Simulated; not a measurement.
MgSe (F-43m, No. 216, 2 atoms in the cell; start mp-13031; a measured phase of this formula has another space group)

These are HSE06 (PAW) values and carry that method's errors.

Settings: plane-wave cutoff 500 eV, 6×6×6 k mesh, gaussian smearing 0.02 eV, scalar-relativistic PAW data made under PBE.

Cell (relaxed at this level):

MgSe is modelled in the cubic space group F-43m (No. 216), the zinc blende structure, Pearson symbol cF8. Cell: a = 5.953 Å, b = 5.953 Å, c = 5.953 Å, α = 90.00°, β = 90.00°, γ = 90.00°. Mg on 4a has 4 Se at 2.578 Å (tetrahedral). Se on 4d is surrounded by 4 Mg at 2.578 Å (tetrahedral). (Neighbours: up to the widest gap in distance over summed covalent radii, below 1.35, at either atom; cation-cation and far metal-metal contacts left out.)
(The calculation used a cell of 2 atoms; values per cell refer to that cell.)

```yaml
band_gap: 3.60 eV (on the SCF k mesh)
```

Note: the relaxation could not lower the start's symmetry, so the cell can be a saddle point above a distorted one.

Spin–orbit coupling is not included.

Computed values are for the static lattice.

A start named mp-… is a Materials Project structure, which need not be a measured phase.
